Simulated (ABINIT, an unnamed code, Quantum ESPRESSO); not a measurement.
One structure in several programs: LuTl3 (Pm-3m, 4 atoms in the cell)

Self-consistent single point, at a second geometry (lattice scaled by 0.98). First geometry:

```
CELL_PARAMETERS angstrom
      4.70204     0.00000     0.00000
      0.00000     4.70204     0.00000
      0.00000     0.00000     4.70204
ATOMIC_POSITIONS crystal
  Lu 0.00000 0.00000 0.00000
  Tl 0.00000 0.50000 0.50000
  Tl 0.50000 0.00000 0.50000
  Tl 0.50000 0.50000 0.00000
```

Shared settings, as the unnamed code writes them: kpoints.mp_grid.grid = 5 5 5; scf.occupations.method = fermi_dirac; scf.occupations.width = 0.1 eV. Potentials and cutoffs stand in the table.

```json
[
 {"code": "unnamed code", "model": "PBEsol, PAW files made with PBE", "ΔF from the first geometry (meV/atom)": "-1.7", "pressure (GPa)": "1.62", "cutoff": "420 eV"},
 {"code": "ABINIT", "model": "PBEsol, PAW (JTH v2.0 PBE PAW, files made for PBE)", "ΔF from the first geometry (meV/atom)": "-1.7", "pressure (GPa)": "1.26", "cutoff": "48 Ry"},
 {"code": "Quantum ESPRESSO", "model": "PBEsol, PseudoDojo standard norm-conserving (PBESOL) pseudopotentials", "ΔF from the first geometry (meV/atom)": "-1.5", "pressure (GPa)": "1.66", "cutoff": "100 Ry"}
]
```

On the unnamed code's run: spin-orbit coupling is off.

The spread over the programs that give each value: ΔF from the first geometry within 0.2 meV/atom; pressure within 0.40 GPa. The spread in pressure comes from ABINIT, whose pressure is also the lowest at the first geometry (-2.19 GPa, against -1.80 GPa from the unnamed code, there with its correction for the finite basis, and -1.79 GPa from Quantum ESPRESSO). Since its energy change agrees with the others', this is mostly a constant offset in its computed stress, and its 1.26 GPa shouldn't be read as the slope of its energy curve.

The unnamed code's pressure in the table is given at a fixed set of plane waves, as the other plane-wave codes print theirs; with its correction for the finite basis it is 1.65 GPa.

The starting cell comes from a database of computed structures (which also holds hypothetical and non-ambient phases and stackings), without a prior relaxation at this level. Its lattice was rescaled by a random factor within 2.5 % of one. For this run, on top of that: lattice scaled by 0.98.

Keys are those of the unnamed code.
